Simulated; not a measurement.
Cell and atoms of amorphous germanium selenide (Ge12Se48): The frame is taken from the quench, at a set temperature of 300 K (mean kinetic temperature of the stretch 307 K), run with the CHGNet potential and a short-range wall. The volume is set by the preparation, not predicted. It is a model cell: composition and starting density were chosen by hand, and all elements were melted together. Levels lie close to the Fermi energy in this frame, and no moments were tried. The stretch lasted under a few ps.

```xyz
60
Lattice="12.0963 0.0000 0.0000 0.0000 12.0963 0.0000 0.0000 0.0000 12.0963" Properties=species:S:1:pos:R:3 pbc="T T T"
Ge    10.7355    10.4109    10.8156
Ge    11.4956     4.1074    10.0025
Ge     9.9693     1.6967     5.0548
Ge     1.3684    10.7726     1.4498
Ge     7.0909     6.1396     8.9968
Ge     8.6762     5.7830     2.9573
Ge     7.0003     2.7572    10.1787
Ge     4.6722    11.2907     8.7535
Ge    11.1809    11.4549     7.6497
Ge     2.1342     7.4797     3.2287
Ge     6.0223     0.7615     1.9418
Ge     2.8157     6.2515     9.6632
Se     1.0949     6.1368     7.4167
Se    11.1905     4.6191     1.0318
Se     4.1201     6.9539     1.8666
Se     4.4969     8.7686     9.7872
Se     9.5782     9.4625     0.5515
Se     8.4735     8.0600     3.1723
Se    10.3675     9.7055     6.2335
Se    10.1231     4.7590     4.6217
Se     4.0341     1.6060     7.8865
Se     5.9920     0.9152     6.7263
Se     9.0174    11.4664     5.4537
Se     2.2923    11.5917    11.5085
Se     1.5433     5.2901     3.9276
Se    10.7136     1.7604     7.5457
Se     6.6363     7.6202     7.1235
Se     6.5170     4.6471     3.1782
Se     1.2500     7.7473    10.9927
Se     3.0645    10.2180     3.0081
Se     7.3973     2.5566     2.9696
Se     0.8913     3.7388     7.9470
Se     6.1962     6.3070    11.4155
Se     1.4028    10.6669     8.1902
Se     2.1050     9.0581     4.9682
Se     5.4851    10.5681     6.6626
Se     5.3916     4.1343    11.6650
Se     8.3323    11.3708     0.8209
Se     3.2623     3.6905    10.2783
Se     6.5889     3.9767     8.0668
Se     0.0308     0.3680    10.9687
Se     3.4522     6.3115     7.2417
Se     5.3303    10.2093    11.4371
Se     6.4209     0.4722    10.3869
Se    11.5837     0.0702     2.2972
Se     6.6146    10.5970     2.7208
Se     0.1034     0.6092     4.4684
Se     3.1690     4.8870     2.2853
Se     9.0336     6.9726     7.0119
Se     0.4949     8.4779     1.6814
Se     9.1815    11.0085     9.0935
Se     1.7701     0.5424     6.9371
Se     3.5228     1.5575     1.6194
Se    11.9918     8.6597     9.3689
Se     9.4416     6.3195     9.4866
Se    10.7668     7.0449     4.3087
Se     9.2559     2.8207    11.0000
Se     9.4521     5.9927     0.4830
Se     1.2738     4.3256    11.5908
Se     4.4998     1.5304     3.7744
```

Level of theory: PBE-D3(BJ), scalar-relativistic without spin-orbit coupling, PAW (unnamed code default set, large-core Se) (plane waves to 420 eV). Sampling: one k-point at (1/4, 1/4, 1/4); Fermi-Dirac width 0.05 eV; no spin polarisation. One k-point is coarse where levels lie close to the Fermi energy, as here: forces can move by some tenths of an eV/Å on a denser mesh.

**Question.** What static pressure (without the ions' kinetic part) does the frame have on this sampling and cutoff?

**Answer.** 0.27 GPa

**Question.** Give the DFT forces beside those of the CHGNet potential, and the mean absolute difference of the components.

**Answer.** 
| atom | Fx | Fy | Fz | Fx CHGNet | Fy CHGNet | Fz CHGNet |
|---|---|---|---|---|---|---|
| Ge1 | 0.10 | 0.40 | -1.22 | 0.19 | 0.25 | -0.64 |
| Ge2 | -0.59 | 0.09 | 0.05 | -0.22 | 0.13 | -0.08 |
| Ge3 | 0.53 | -0.46 | 0.46 | 0.16 | -0.07 | 0.38 |
| Ge4 | -0.69 | -0.09 | 0.95 | -0.42 | -0.19 | 0.01 |
| Ge5 | -0.43 | -0.59 | 0.47 | -0.14 | -0.23 | 0.21 |
| Ge6 | -0.62 | -1.15 | -1.01 | -0.02 | -0.44 | -0.53 |
| Ge7 | 0.79 | 0.45 | -0.56 | 0.46 | 0.31 | -0.25 |
| Ge8 | -0.62 | -0.28 | 1.16 | 0.13 | 0.02 | 0.45 |
| Ge9 | -0.33 | 0.26 | 0.62 | -0.10 | 0.48 | 0.31 |
| Ge10 | -0.12 | 0.55 | -0.40 | -0.08 | 0.19 | -0.43 |
| Ge11 | -1.24 | 0.25 | -0.28 | -0.45 | -0.13 | 0.29 |
| Ge12 | 0.80 | 0.10 | -0.34 | 0.18 | -0.07 | -0.29 |
| Se13 | -0.13 | -0.37 | 0.32 | 0.09 | -0.30 | 0.11 |
| Se14 | 0.55 | -0.48 | 0.19 | 0.20 | -0.28 | 0.02 |
| Se15 | -0.03 | 1.15 | 0.46 | 0.31 | 0.68 | -0.12 |
| Se16 | -0.01 | 0.01 | -0.21 | 0.05 | 0.33 | 0.19 |
| Se17 | 0.43 | -1.31 | 0.45 | 0.11 | -0.53 | 0.18 |
| Se18 | -0.28 | 1.41 | 0.80 | 0.10 | 0.67 | 0.43 |
| Se19 | 0.13 | 0.16 | -0.76 | 0.20 | -0.16 | -0.25 |
| Se20 | -0.17 | -0.14 | -0.29 | 0.14 | -0.06 | 0.09 |
| Se21 | -0.98 | 0.44 | -0.31 | -0.09 | 0.01 | 0.00 |
| Se22 | -0.07 | -0.48 | -0.69 | -0.11 | -0.34 | -0.02 |
| Se23 | -1.09 | -0.08 | -0.45 | -0.45 | 0.19 | -0.19 |
| Se24 | -0.35 | -0.13 | -0.29 | -0.35 | 0.15 | -0.10 |
| Se25 | -0.46 | -0.07 | 0.46 | -0.50 | -0.57 | 0.55 |
| Se26 | 0.06 | -0.15 | -0.40 | -0.15 | -0.23 | -0.32 |
| Se27 | 0.42 | -0.07 | 0.50 | 0.55 | -0.22 | 0.17 |
| Se28 | -0.57 | 0.81 | 0.04 | -0.36 | 0.49 | 0.10 |
| Se29 | 0.07 | 0.02 | 0.51 | 0.35 | -0.23 | 0.26 |
| Se30 | 1.19 | 0.64 | 1.05 | 0.41 | 0.12 | 0.49 |
| Se31 | 1.36 | -0.27 | 0.20 | 0.64 | -0.64 | -0.01 |
| Se32 | -0.23 | -0.17 | -0.77 | -0.13 | 0.32 | -0.10 |
| Se33 | -0.15 | 0.11 | -0.59 | 0.12 | 0.31 | -0.40 |
| Se34 | 0.04 | -0.09 | 0.02 | -0.01 | 0.15 | -0.09 |
| Se35 | 0.38 | 0.57 | -0.44 | 0.12 | 0.33 | -0.01 |
| Se36 | 0.71 | 0.48 | -0.75 | 0.20 | 0.16 | -0.39 |
| Se37 | 0.30 | -0.26 | 0.42 | 0.08 | -0.35 | 0.23 |
| Se38 | -0.95 | 0.54 | 0.66 | -0.52 | 0.30 | 0.49 |
| Se39 | 0.11 | 0.08 | -0.73 | -0.12 | 0.30 | -0.12 |
| Se40 | -0.10 | -0.17 | 0.42 | 0.13 | -0.03 | 0.29 |
| Se41 | -0.06 | -0.37 | 0.29 | 0.17 | -0.27 | 0.18 |
| Se42 | 0.46 | 0.34 | -0.16 | -0.11 | 0.03 | 0.24 |
| Se43 | -0.26 | -0.69 | 0.45 | -0.22 | -0.31 | -0.32 |
| Se44 | -0.43 | -0.44 | -0.01 | -0.04 | -0.05 | -0.03 |
| Se45 | 0.01 | -0.19 | -0.90 | 0.01 | -0.07 | -0.26 |
| Se46 | 0.82 | -0.25 | -0.58 | 0.31 | 0.50 | -0.56 |
| Se47 | 0.55 | 0.51 | 0.42 | 0.13 | 0.11 | -0.07 |
| Se48 | 0.58 | -2.04 | -0.63 | 0.08 | -0.58 | -0.19 |
| Se49 | 0.00 | -0.07 | 0.10 | -0.43 | 0.00 | 0.42 |
| Se50 | -0.95 | -0.16 | -0.45 | 0.05 | 0.10 | 0.01 |
| Se51 | 0.38 | -0.05 | 0.55 | 0.19 | -0.02 | 0.18 |
| Se52 | 1.66 | 0.97 | -0.44 | 0.16 | 0.04 | -0.03 |
| Se53 | 0.36 | -0.13 | -0.08 | 0.36 | -0.15 | 0.27 |
| Se54 | -0.61 | -0.09 | 0.35 | -0.42 | 0.07 | -0.02 |
| Se55 | 0.24 | 0.47 | -0.39 | -0.01 | 0.06 | -0.55 |
| Se56 | 0.86 | 0.58 | 0.28 | -0.25 | 0.02 | -0.10 |
| Se57 | -0.37 | -0.28 | -0.02 | -0.26 | -0.03 | 0.02 |
| Se58 | -0.27 | 0.31 | 0.29 | -0.26 | -0.03 | 0.12 |
| Se59 | -0.40 | -0.02 | 0.90 | 0.07 | -0.14 | 0.11 |
| Se60 | -0.35 | -0.15 | 0.27 | -0.20 | -0.05 | -0.28 |
(forces in eV/Å)
Mean absolute difference 0.337 eV/Å against an r.m.s. DFT component of 0.56 eV/Å.
